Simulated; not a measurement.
Candidates (primitive cells; geometry: relaxed with this functional, without spin-orbit coupling):
A. TiB2 (P6/mmm), a = 3.0174 Å, b = 3.0174 Å, c = 3.1850 Å, α = 90.00°, β = 90.00°, γ = 120.00°
B. ScPt$_{3}$ (Pm-3m), a = b = c = 3.952 Å, α = β = γ = 90.00°
C. RhTe (P6_3/mmc), a = 4.011 Å, b = 4.011 Å, c = 5.593 Å, α = 90.00°, β = 90.00°, γ = 120.00°
D. TiAs (P6_3/mmc), a = 3.609 Å, b = 3.609 Å, c = 6.061 Å, α = 90.00°, β = 90.00°, γ = 120.00°
E. Mg2La (Fd-3m), a = 6.1359 Å, b = 6.1359 Å, c = 6.1359 Å, α = 60.00°, β = 60.00°, γ = 60.00°

Task: Rank these by resistivity at 300 K (lowest first), as PBEsol, DFPT electron-phonon coupling, linearised Boltzmann equation gives it.

Result: A (6.4 μΩ·cm), B (14.2 μΩ·cm), C (22 μΩ·cm), D (43 μΩ·cm), E (65 μΩ·cm)

Metals; harmonic phonons alone scatter; means over directions. Halving the electron mesh moves these values by up to 9 %; q meshes are mostly untested. Some of the runs warned that the eigensolver left states short of its tolerance. Spin-orbit coupling is left out.

Formula and space group known from diffraction (Crystallography Open Database), not checked to be the room-temperature form: Mg2La (Fd-3m), RhTe (P6_3/mmc), ScPt3 (Pm-3m), TiAs (P6_3/mmc). The missing spin-orbit coupling matters most for ScPt3 (Pm-3m).
